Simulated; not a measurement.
Take Sr in the fcc (Cu type) structure (space group Fm-3m, No. 225; a = 6.029 Å) as the base. Axes: x, y, z lie along the cube axes.

(Cell as relaxed with PBE.)

Levels (PAW): PBE (420 eV, no spin-orbit coupling); PBEsol (420 eV, no spin-orbit coupling).

Each level relaxes its own structure.

| base | PBE | PBEsol |
|---|---|---|
| volume per atom | 54.78 Å³ | 51.93 Å³ |
| lattice parameter a | 6.029 Å | 5.923 Å |
| band gap | zero | zero |

Now apply this change: uniaxial stress, 1 GPa tension along x; all other stress components relax to zero.

```csv
quantity,PBE,PBEsol
energy relative to the base (free energy F),+13 meV/atom,+12 meV/atom
volume per atom,56.34 Å³,53.24 Å³
```

The two energies relative to the base differ by only 0.6 meV/atom, too little to rank the levels at these k-meshes (13×13×13 for PBE, 14×14×14 for PBEsol) and residual stresses; PBE's volume per atom lies 3.10 Å³ above PBEsol's (5.8 %). Neither level is exact; PBEsol is the comparison here, not a measurement.

Load acts through the strain it causes; cell and atoms are relaxed under it. Stability under load was not tested beyond the relaxation.
